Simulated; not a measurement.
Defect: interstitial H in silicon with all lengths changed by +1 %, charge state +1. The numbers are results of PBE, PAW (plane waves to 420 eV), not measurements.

Cell of 64 host sites held at the strained lattice (strain from the relaxed PBE one, atoms relaxed); a 2×2×2 k-point mesh shifted by half a step; Fermi-Dirac width 0.01 eV, spin-restricted; finite-size errors left in. Energies are static. The charge state is imposed; whether it is stable for some Fermi level was not computed. Sites that were not tried may lie lower.

Barriers: single points on a 3×3×3 k-point mesh shifted by half a step at the bands' geometries.

Relaxed starting cell (atoms counted from 1):

```
HSi64
1.0
   11.04940     0.00000     0.00000
    0.00000    11.04940     0.00000
    0.00000     0.00000    11.04940
Si H
64 1
Direct
  0.00033   0.00055   0.25001
  0.99968   0.00124   0.75057
  0.99933   0.49977   0.25003
  0.99744   0.50236   0.75282
  0.50083   0.99935   0.24939
  0.50026   0.00054   0.74995
  0.50595   0.50251   0.24428
  0.50015   0.49977   0.75083
  0.12518   0.37631   0.12429
  0.11967   0.37335   0.63056
  0.12517   0.87552   0.12519
  0.12454   0.87682   0.62575
  0.62823   0.37382   0.12200
  0.62596   0.37625   0.62506
  0.62570   0.87488   0.12457
  0.62503   0.87548   0.62507
  0.00033   0.25052   0.00003
  0.99928   0.25047   0.49927
  0.99968   0.75102   0.00077
  0.99733   0.75342   0.50182
  0.50083   0.24983   0.99885
  0.50581   0.24490   0.50204
  0.50025   0.75047   0.00001
  0.50012   0.75126   0.49924
  0.12518   0.12475   0.37585
  0.12519   0.12559   0.87514
  0.11960   0.63111   0.37302
  0.12459   0.62624   0.87635
  0.62813   0.12255   0.37340
  0.62572   0.12505   0.87438
  0.62600   0.62553   0.37573
  0.62509   0.62553   0.87505
  0.24978   0.99971   0.99933
  0.25010   0.00007   0.50014
  0.25012   0.50060   0.99961
  0.22840   0.52223   0.52180
  0.75033   0.00039   0.99992
  0.75098   0.99961   0.50049
  0.75110   0.50099   0.99910
  0.75062   0.50059   0.50012
  0.39704   0.35384   0.35328
  0.37527   0.37550   0.87555
  0.37526   0.87604   0.37501
  0.37576   0.87639   0.87587
  0.87469   0.37548   0.37498
  0.87459   0.37498   0.87569
  0.87451   0.87630   0.37452
  0.87505   0.87565   0.87518
  0.24816   0.24506   0.24459
  0.25101   0.25050   0.75092
  0.25105   0.75131   0.25008
  0.24847   0.75355   0.75306
  0.75143   0.24982   0.24938
  0.75023   0.25054   0.74995
  0.75026   0.75047   0.25005
  0.74948   0.75102   0.75056
  0.37680   0.12269   0.12223
  0.37445   0.12473   0.62505
  0.37452   0.62553   0.12422
  0.37706   0.63121   0.63073
  0.87589   0.12503   0.12452
  0.87507   0.12556   0.62508
  0.87513   0.62555   0.12511
  0.87389   0.62621   0.62566
  0.31423   0.43938   0.43771
```
Cell charge +1.

End state 1 differs by these moves (Å; atoms that move under 0.08 Å are left out):

```
atom  element     Δx     Δy     Δz
----  -------  -----  -----  -----
7          Si  -0.06  -0.01   0.05
8          Si   0.06  -0.01   0.05
22         Si  -0.06   0.05  -0.01
24         Si   0.06   0.05  -0.01
36         Si   0.00  -0.48  -0.48
41         Si  -0.22   0.18   0.18
60         Si   0.22   0.18   0.18
65          H   0.00   1.36   1.36
```

Problem. Predict the forward and backward barriers to end state 1 from PBE, PAW.

Solution. forward 0.51 eV, backward 0.51 eV; at the saddle point atom 65 has neighbours Si at 1.58, 2 Si at 2.02 Å. The saddle point's order was not checked, and it lies on a symmetry element of the cell, where a band can be held.
